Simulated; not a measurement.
## SiO$_{2}$ (R-3m): band-edge transport data

Consider the following.

```yaml
crystal:
  lattice:
    - [6.82178, 3.93856, 4.95761]
    - [-6.82178, 3.93856, 4.95761]
    - [0.00000, -7.87712, 4.95761]
  atoms:
    - { symbol: Si, position: [0.33299, 0.10449, 0.87567] }
    - { symbol: Si, position: [0.66701, 0.89551, 0.12433] }
    - { symbol: Si, position: [0.87567, 0.33299, 0.10449] }
    - { symbol: Si, position: [0.12433, 0.66701, 0.89551] }
    - { symbol: Si, position: [0.10449, 0.87567, 0.33299] }
    - { symbol: Si, position: [0.89551, 0.12433, 0.66701] }
    - { symbol: Si, position: [0.12433, 0.89551, 0.66701] }
    - { symbol: Si, position: [0.87567, 0.10449, 0.33299] }
    - { symbol: Si, position: [0.89551, 0.66701, 0.12433] }
    - { symbol: Si, position: [0.10449, 0.33299, 0.87567] }
    - { symbol: Si, position: [0.66701, 0.12433, 0.89551] }
    - { symbol: Si, position: [0.33299, 0.87567, 0.10449] }
    - { symbol: O, position: [0.26292, 0.00000, 0.73708] }
    - { symbol: O, position: [0.73708, 0.00000, 0.26292] }
    - { symbol: O, position: [0.73708, 0.26292, 0.00000] }
    - { symbol: O, position: [0.26292, 0.73708, 0.00000] }
    - { symbol: O, position: [0.00000, 0.73708, 0.26292] }
    - { symbol: O, position: [0.00000, 0.26292, 0.73708] }
    - { symbol: O, position: [0.67994, 0.97719, 0.97719] }
    - { symbol: O, position: [0.32006, 0.02281, 0.02281] }
    - { symbol: O, position: [0.97719, 0.67994, 0.97719] }
    - { symbol: O, position: [0.02281, 0.32006, 0.02281] }
    - { symbol: O, position: [0.97719, 0.97719, 0.67994] }
    - { symbol: O, position: [0.02281, 0.02281, 0.32006] }
    - { symbol: O, position: [0.25095, 0.89095, 0.25095] }
    - { symbol: O, position: [0.74905, 0.10905, 0.74905] }
    - { symbol: O, position: [0.25095, 0.25095, 0.89095] }
    - { symbol: O, position: [0.74905, 0.74905, 0.10905] }
    - { symbol: O, position: [0.89095, 0.25095, 0.25095] }
    - { symbol: O, position: [0.10905, 0.74905, 0.74905] }
    - { symbol: O, position: [0.50000, 0.85158, 0.14842] }
    - { symbol: O, position: [0.50000, 0.14842, 0.85158] }
    - { symbol: O, position: [0.14842, 0.50000, 0.85158] }
    - { symbol: O, position: [0.85158, 0.50000, 0.14842] }
    - { symbol: O, position: [0.85158, 0.14842, 0.50000] }
    - { symbol: O, position: [0.14842, 0.85158, 0.50000] }
```

Method: PBEsol, rigid bands (plane waves, PAW, scalar-relativistic). Cell: cell and atoms relaxed with PBEsol.

* **band gap**: 5.82 eV
* **electron conductivity mass (300 K, dilute)**: 0.70 mₑ
* **hole conductivity mass (300 K, dilute)**: 54 (x), 54 (y), 35 (z) mₑ
* **effective density of states N_c (300 K)**: 1.5e19 cm⁻³
* **effective density of states N_v (300 K)**: 2.4e21 cm⁻³
* **density-of-states mass, electrons**: 0.70 mₑ
* **density-of-states mass, holes**: 21 mₑ
* **Seebeck coefficient, n-type 1e19 cm⁻³, 300 K**: -251 μV/K
* **best n-type power factor at 300 K for τ = 10 fs (best axis; densities from 1e16 to 1e21 cm⁻³ tried, whether or not they can be reached)**: 3.3 μW/(cm·K²) at 3e19 cm⁻³
* **Seebeck coefficient, p-type 1e19 cm⁻³, 300 K**: 647 μV/K

Rigid bands; masses and Seebeck coefficients take one relaxation time τ for all states and one kind of carrier; polarons and phonon drag are left out. Spin-orbit coupling is left out; where it splits the top of the valence band, N_v and the p-type Seebeck coefficient come out somewhat high without it.

SiO2 (R-3m) is not the form stable at room temperature and pressure; it is a metastable, high-pressure, high- or low-temperature or hypothetical form.
